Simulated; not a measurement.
Start of a relaxation of (MgS)6/(CdS)8 zinc blende (001) superlattice on Ge (MgS and CdS held in this type, which need not be the stable form):

```yaml
crystal:
  lattice:
    - [4.07765, 0.00000, 0.00000]
    - [0.00000, 4.07765, 0.00000]
    - [0.00000, 0.00000, 41.17106]
  atoms:
    - { symbol: Mg, position: [0.00000, 0.00000, 0.00000] }
    - { symbol: S, position: [0.50000, 0.00000, 0.03430] }
    - { symbol: Mg, position: [0.50000, 0.50000, 0.06860] }
    - { symbol: S, position: [0.00000, 0.50000, 0.10290] }
    - { symbol: Mg, position: [0.00000, 0.00000, 0.13720] }
    - { symbol: S, position: [0.50000, 0.00000, 0.17150] }
    - { symbol: Mg, position: [0.50000, 0.50000, 0.20581] }
    - { symbol: S, position: [0.00000, 0.50000, 0.24011] }
    - { symbol: Mg, position: [0.00000, 0.00000, 0.27441] }
    - { symbol: S, position: [0.50000, 0.00000, 0.30871] }
    - { symbol: Mg, position: [0.50000, 0.50000, 0.34301] }
    - { symbol: S, position: [0.00000, 0.50000, 0.37731] }
    - { symbol: Cd, position: [0.00000, 0.00000, 0.41408] }
    - { symbol: S, position: [0.50000, 0.00000, 0.45086] }
    - { symbol: Cd, position: [0.50000, 0.50000, 0.48763] }
    - { symbol: S, position: [0.00000, 0.50000, 0.52441] }
    - { symbol: Cd, position: [0.00000, 0.00000, 0.56118] }
    - { symbol: S, position: [0.50000, 0.00000, 0.59796] }
    - { symbol: Cd, position: [0.50000, 0.50000, 0.63473] }
    - { symbol: S, position: [0.00000, 0.50000, 0.67150] }
    - { symbol: Cd, position: [0.00000, 0.00000, 0.70828] }
    - { symbol: S, position: [0.50000, 0.00000, 0.74505] }
    - { symbol: Cd, position: [0.50000, 0.50000, 0.78183] }
    - { symbol: S, position: [0.00000, 0.50000, 0.81860] }
    - { symbol: Cd, position: [0.00000, 0.00000, 0.85538] }
    - { symbol: S, position: [0.50000, 0.00000, 0.89215] }
    - { symbol: Cd, position: [0.50000, 0.50000, 0.92892] }
    - { symbol: S, position: [0.00000, 0.50000, 0.96570] }
```

Calculation: PBE (plane waves to 420 eV, PAW). Spin–orbit coupling is left out. Its k-point mesh 6×6×1, Fermi–Dirac width 0.01 eV.

Held fixed: cell quantities a, b, angles; free forces relaxed under 0.02 eV/Å.

Question: What does it relax into, and how much energy is released?

Answer: The energy falls by 0.029 eV, and the end has space group P-4m2, which the start had and the run cannot lower.

```yaml
crystal:
  lattice:
    - [4.07765, 0.00000, 0.00000]
    - [0.00000, 4.07765, 0.00000]
    - [0.00000, 0.00000, 41.37695]
  atoms:
    - { symbol: Mg, position: [0.00000, 0.00000, 0.00223] }
    - { symbol: S, position: [0.50000, 0.00000, 0.03609] }
    - { symbol: Mg, position: [0.50000, 0.50000, 0.06995] }
    - { symbol: S, position: [0.00000, 0.50000, 0.10380] }
    - { symbol: Mg, position: [0.00000, 0.00000, 0.13765] }
    - { symbol: S, position: [0.50000, 0.00000, 0.17150] }
    - { symbol: Mg, position: [0.50000, 0.50000, 0.20536] }
    - { symbol: S, position: [0.00000, 0.50000, 0.23921] }
    - { symbol: Mg, position: [0.00000, 0.00000, 0.27306] }
    - { symbol: S, position: [0.50000, 0.00000, 0.30691] }
    - { symbol: Mg, position: [0.50000, 0.50000, 0.34078] }
    - { symbol: S, position: [0.00000, 0.50000, 0.37431] }
    - { symbol: Cd, position: [0.00000, 0.00000, 0.41157] }
    - { symbol: S, position: [0.50000, 0.00000, 0.44870] }
    - { symbol: Cd, position: [0.50000, 0.50000, 0.48582] }
    - { symbol: S, position: [0.00000, 0.50000, 0.52296] }
    - { symbol: Cd, position: [0.00000, 0.00000, 0.56010] }
    - { symbol: S, position: [0.50000, 0.00000, 0.59723] }
    - { symbol: Cd, position: [0.50000, 0.50000, 0.63437] }
    - { symbol: S, position: [0.00000, 0.50000, 0.67150] }
    - { symbol: Cd, position: [0.00000, 0.00000, 0.70864] }
    - { symbol: S, position: [0.50000, 0.00000, 0.74578] }
    - { symbol: Cd, position: [0.50000, 0.50000, 0.78291] }
    - { symbol: S, position: [0.00000, 0.50000, 0.82005] }
    - { symbol: Cd, position: [0.00000, 0.00000, 0.85718] }
    - { symbol: S, position: [0.50000, 0.00000, 0.89431] }
    - { symbol: Cd, position: [0.50000, 0.50000, 0.93144] }
    - { symbol: S, position: [0.00000, 0.50000, 0.96870] }
```
